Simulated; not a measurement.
SiO2, treated with r²SCAN (PAW).

Numerical settings: plane-wave cutoff 600 eV, 8×8×8 k mesh, Fermi–Dirac smearing 0.03 eV, scalar-relativistic PAW data made under PBE.

Starting structure:

```
CELL_PARAMETERS angstrom
      3.56780     6.18460     0.00000
     -3.56780     6.18460     0.00000
     -3.51200     0.00000     6.19113
ATOMIC_POSITIONS crystal
  Si 0.67639 0.04027 0.92773
  Si 0.04027 0.67639 0.57227
  Si 0.32361 0.95973 0.07227
  Si 0.95973 0.32361 0.42773
  Si 0.62404 0.19194 0.45923
  Si 0.19194 0.62404 0.04077
  Si 0.37596 0.80806 0.54077
  Si 0.80806 0.37596 0.95923
  O  0.50000 0.00000 0.00000
  O  0.00000 0.50000 0.50000
  O  0.36630 0.36630 0.75000
  O  0.63370 0.63370 0.25000
  O  0.94930 0.79750 0.05990
  O  0.79750 0.94930 0.44010
  O  0.05070 0.20250 0.94010
  O  0.20250 0.05070 0.55990
  O  0.58700 0.12060 0.67180
  O  0.12060 0.58700 0.82820
  O  0.41300 0.87940 0.32820
  O  0.87940 0.41300 0.17180
  O  0.25070 0.67270 0.52180
  O  0.67270 0.25070 0.97820
  O  0.74930 0.32730 0.47820
  O  0.32730 0.74930 0.02180
```

Into what structure does the relaxation of cell and atoms lead at this level, with the symmetry of the start kept?

The volume rises by 2.0 %; final space group C2/c.
```
CELL_PARAMETERS angstrom
      3.65307     6.42705    -0.50573
     -3.65307     6.42705     0.50573
     -4.47352     0.00000     6.55241
ATOMIC_POSITIONS crystal
  Si 0.66026 0.06266 0.88092
  Si 0.06266 0.66026 0.61908
  Si 0.33974 0.93734 0.11908
  Si 0.93734 0.33974 0.38092
  Si 0.61063 0.20498 0.42905
  Si 0.20498 0.61063 0.07095
  Si 0.38937 0.79502 0.57095
  Si 0.79502 0.38937 0.92905
  O  0.50000 0.00000 0.00000
  O  0.00000 0.50000 0.50000
  O  0.31808 0.31808 0.75000
  O  0.68192 0.68192 0.25000
  O  0.93912 0.74512 0.05700
  O  0.74512 0.93912 0.44300
  O  0.06088 0.25488 0.94300
  O  0.25488 0.06088 0.55700
  O  0.59912 0.14870 0.63794
  O  0.14870 0.59912 0.86206
  O  0.40088 0.85130 0.36206
  O  0.85130 0.40088 0.13794
  O  0.19320 0.74469 0.52819
  O  0.74469 0.19320 0.97181
  O  0.80680 0.25531 0.47181
  O  0.25531 0.80680 0.02819
```

Note: the relaxation could not lower the start's symmetry, so the cell can be a saddle point above a distorted one.

The program is a first-principles code.
